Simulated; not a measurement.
## Step by step: energy of one form of C over another

Subject: the energy of one form of C over another. The value is E(A) − E(B), in meV per atom.

A: C (Fm-3m), 22 atoms in the cell; this is a structure built by hand that this text hasn't matched to a measured one.
```yaml
crystal:
  lattice:
    - [0.00000, 4.58597, 4.58597]
    - [4.58597, 0.00000, 4.58597]
    - [4.58597, 4.58597, 0.00000]
  atoms:
    - { symbol: C, position: [0.25000, 0.25000, 0.25000] }
    - { symbol: C, position: [0.75000, 0.75000, 0.75000] }
    - { symbol: C, position: [0.34824, 0.34824, 0.34824] }
    - { symbol: C, position: [0.95527, 0.34824, 0.34824] }
    - { symbol: C, position: [0.34824, 0.34824, 0.95527] }
    - { symbol: C, position: [0.34824, 0.95527, 0.34824] }
    - { symbol: C, position: [0.04473, 0.65176, 0.65176] }
    - { symbol: C, position: [0.65176, 0.65176, 0.65176] }
    - { symbol: C, position: [0.65176, 0.65176, 0.04473] }
    - { symbol: C, position: [0.65176, 0.04473, 0.65176] }
    - { symbol: C, position: [0.50000, 0.10392, 0.50000] }
    - { symbol: C, position: [0.89608, 0.50000, 0.10392] }
    - { symbol: C, position: [0.10392, 0.50000, 0.89608] }
    - { symbol: C, position: [0.50000, 0.89608, 0.50000] }
    - { symbol: C, position: [0.50000, 0.50000, 0.10392] }
    - { symbol: C, position: [0.10392, 0.89608, 0.50000] }
    - { symbol: C, position: [0.89608, 0.10392, 0.50000] }
    - { symbol: C, position: [0.50000, 0.50000, 0.89608] }
    - { symbol: C, position: [0.10392, 0.50000, 0.50000] }
    - { symbol: C, position: [0.50000, 0.10392, 0.89608] }
    - { symbol: C, position: [0.50000, 0.89608, 0.10392] }
    - { symbol: C, position: [0.89608, 0.50000, 0.50000] }
```

B: C (graphite, P6₃/mmc), 4 atoms in the cell. Conventional cell: a = 2.465 Å, b = 2.465 Å, c = 6.741 Å, α = 90.00°, β = 90.00°, γ = 120.00°.

Setting: static, neutral cells (PAW) whose structures rest at the PBE+D3(BJ) level. The program runs with its PAW set soft_1. Other levels take these structures. The lattices are those relaxed with PBE+D3(BJ), so at other levels the solids can be strained. Larger cells are relaxed from a start prepared with the learned potential CHGNet, on a coarser mesh till forces fall under 0.03 eV/Å, which some starts already meet. A dispersion term (D3(BJ), or D4 for r2SCAN) was computed beside these levels and is taken off wherever the name lacks it. Space groups of crystals are read within 0.01 Å. No phonons were computed, so the higher form may be unstable once its symmetry is let go.

Total energies of the cells in eV, at zero smearing width. They compare only within one column; the weights balance every element.

```
cell             atoms  weight          PBE
---------------  -----  ------  -----------
A: C (Fm-3m)        22      +1  -5511.98515
B: C (graphite)      4   −11/2  -1003.71747
```

PBE: (-5511.98515) − 11/2 × (-1003.71747) = 8.461 eV; dividing by 22 atoms gives 385 meV/atom.

What follows from the PBE value: Against the thermal energy at 300 K, k_BT = 25.9 meV, the difference of 384.6 meV per atom is 15 k_BT. To turn the order at 1000 K, where k_BT = 86.2 meV, the higher one would need 4.5 k_B per atom more entropy.
